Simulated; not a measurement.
**Reaction energies between solids**

Each row is products less reactants, as written. Values in eV.

All numbers come from an electronic-structure code, plane waves with PAW, its PAW set soft_1, cutoff 420 eV, 500 eV for r2SCAN. The structures are at rest with PBE; other levels are single points on them. HSE06 runs on coarser k-point meshes, mended by the PBE difference between the two meshes. Some cells are metallic or hold partly filled levels, where a hybrid on a coarse mesh is less sure. Neutral cells; Fermi-Dirac smearing of at most 0.10 eV in the solids, energies taken to zero width. The lattices are those relaxed with PBE, so at other levels the solids can be strained, which adds to the spread. A dispersion term (D3(BJ), or D4 for r2SCAN) was computed beside these levels and is taken off wherever the name lacks it. Space groups of crystals are read within 0.01 Å. Static lattices, no vibrational contributions. No structure search was made; lower ones may exist. The runs are scalar-relativistic, without spin-orbit coupling. No Hubbard U is applied.

| system | PBE | r2SCAN | HSE06 | PBEsol | RPBE |
|---|---|---|---|---|---|
| AgCl (rock salt) + Cu (fcc) → CuCl (zinc blende) + Ag (fcc); no spin | 0.09 | 0.17 | -0.11 | 0.01 | 0.15 |
| TiO2 (rutile) + BaO (rock salt) → BaTiO3 (cubic perovskite); no spin; TiO2: no spin | -1.37 | -1.55 | -1.42 | -1.56 | -1.21 |
| InN (zinc blende) + GaP (zinc blende) → GaN (zinc blende) + InP (zinc blende) | -0.75 | -0.83 | -0.91 | -0.79 | -0.74 |
| MgO (rock salt) + Ba (bcc) → BaO (rock salt) + Mg (hcp) | 0.33 | 0.40 | 0.47 | 0.34 | 0.29 |
| Al2O3 (corundum) + MgO (rock salt) → MgAl2O4 (spinel) | -0.40 | -0.30 | -0.38 | -0.28 | -0.49 |

What the rows show:
- r2SCAN less PBE: mean 0.00, median 0.08, from -0.18 to 0.10 eV.
- HSE06 less PBE: mean -0.05, median -0.06, from -0.20 to 0.14 eV, with a change of sign in one of five rows.
- PBEsol less PBE: mean -0.04, median -0.03, from -0.20 to 0.12 eV.
- RPBE less PBE: mean 0.02, median 0.02, from -0.09 to 0.16 eV.

The five rows are a draw from the systems computed at all these levels, not a survey.
